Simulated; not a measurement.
Relaxation of the outer planes of the (101) surface of rutile TiO2 in its 1x1 cell (cut with top plane 2 O, bottom plane 2 O), outermost plane spacing 0.76 Å in the ideal cut.

Calculation: PBE (plane waves to 420 eV, PAW).

Set-up: 30 atoms, O20Ti10, 11.5 Å thick at the start; mesh 6x5x1; 0.025 eV smearing; dipole correction on; all atoms relaxed; held to the start's symmetry, so lower structures may exist; no spin, no spin-orbit, no U.

| plane | atoms | bulk spacing to the next (Å) | relaxed spacing (Å) | change (%) | rumpling (Å) |
|---|---|---|---|---|---|
| 1 | 2 O | 0.762 | 0.801 | 5.1 | 0.00 |
| 2 | 2 Ti | 0.762 | 0.667 | -12.5 | 0.00 |
